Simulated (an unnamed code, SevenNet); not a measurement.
For fluorite AuAl₂, the machine-learned potential SevenNet-0 (trained on PBE and PBE+U data) gives:

lattice constant a: 6.064 Å
formation enthalpy: -0.449 eV/atom

Task: What does PBE0 (PAW; the unnamed code) give for the same quantities?

Result: 
- lattice constant a: 6.012 Å (decreases by 0.9 %)
- formation enthalpy: -0.464 eV/atom (moves by -0.015 eV/atom)

Changes are worked out from the printed values.

Unless a cell is named, each level is at its own relaxed cell (SevenNet-0 18.58, PBE0 18.11 Å³/atom).

Levels without +SOC leave out spin–orbit coupling, which shifts energies and cells of such heavy elements.

The unnamed code's density-functional and Hartree–Fock values are scalar-relativistic unless marked +SOC, with PAW data made under PBE.
